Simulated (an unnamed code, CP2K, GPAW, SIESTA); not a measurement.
Code comparison for the (001) slab of Y (cut from a parent of space group no. 194; 4 atoms in the cell)

Self-consistent single point.

```xyz
4
Lattice="3.6375 0.0000 0.0000 -1.8188 3.1502 0.0000 0.0000 0.0000 24.7385" Properties=species:S:1:pos:R:3 pbc="T T T"
Y      0.0000     0.0000    16.7385
Y      0.0000     0.0000    10.9128
Y      0.0000     2.1001     8.0000
Y      1.8188     1.0501    13.8257
```

Shared settings, as the unnamed code writes them: kpoints.mp_grid.grid = 10 10 1; scf.occupations.method = gaussian; scf.occupations.width = 0.2 eV. Potentials and cutoffs stand in the table.

| code | model | largest force (eV/Å) | cutoff |
|---|---|---|---|
| GPAW | LDA (Perdew-Wang 92), GPAW PAW datasets LDA (gpaw-data 1.0.1) | 0.529 | 600 eV |
| unnamed code | LDA (PW92), PAW files made with PBE | 0.527 | 420 eV |
| SIESTA | LDA PW92, numerical atomic orbitals DZP, PseudoDojo LDA standard norm-conserving potentials (rewritten from UPF to PSML) | 0.546 | grid 400 Ry |
| CP2K | LDA (Pade form), GPW, DZVP-MOLOPT-PBE-GTH basis, GTH-PBE potentials (POTENTIAL_UZH) | 0.468 | grid 500 Ry |

Size of the force on each atom (eV/Å): Sizes of forces hide their directions.

```
code       Y1     Y2     Y3     Y4
------  -----  -----  -----  -----
GPAW    0.529  0.233  0.496  0.266
unnamed  0.527  0.233  0.495  0.265
SIESTA  0.546  0.245  0.511  0.280
CP2K    0.468  0.234  0.443  0.259
```

On the unnamed code's run: the two faces of this cut differ, and no dipole correction was used.

The spread over the programs that give each value: largest force within 0.078 eV/Å.

SIESTA and CP2K use small atom-centred bases, whose incompleteness enters pressures, forces and empty levels differently from a plane-wave cutoff.

The starting cell was generated: these elements placed on a structure prototype, without a prior relaxation; it need not be a known phase or ordering of this composition. The slab is cut from that crystal, and its faces are unrelaxed. Its lattice was rescaled in the plane by a random factor within 2.5 % of one.

Left out of this page: ABINIT (with a known weakness of the program).

Keys are those of the unnamed code.
